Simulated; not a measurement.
The parent structure is VN in the rock salt structure (space group Fm-3m, No. 225; ferromagnetic; relaxed with 0.1 eV smearing).

```
CELL_PARAMETERS angstrom
      0.00000     2.05968     2.05968
      2.05968     0.00000     2.05968
      2.05968     2.05968     0.00000
ATOMIC_POSITIONS crystal
  N  0.00000 0.00000 0.00000
  V  0.50000 0.50000 0.50000
```

Cartesian axes are those of the cell as printed.

Method: DFT with r2SCAN, PAW potentials and a 500 eV plane-wave cutoff, spin-orbit coupling left out, earlier PAW set.

Base values:

- Largest site moment: 0.67 μB

It is then changed as follows: the cell is stretched by 2.55 % along y with no lateral relaxation; the atoms relax in the strained cell.

**Question.** What happens to the energy relative to the base and largest site moment?

**Answer.** The energy goes up by 6.5 meV/atom; the largest site moment rises by 0.25 μB, from 0.67 μB to 0.92 μB.

Other magnetic orders, which the real material may have, were not ruled out. Whether these cells are dynamically stable was not tested. Seeded moments were not kept for the base.
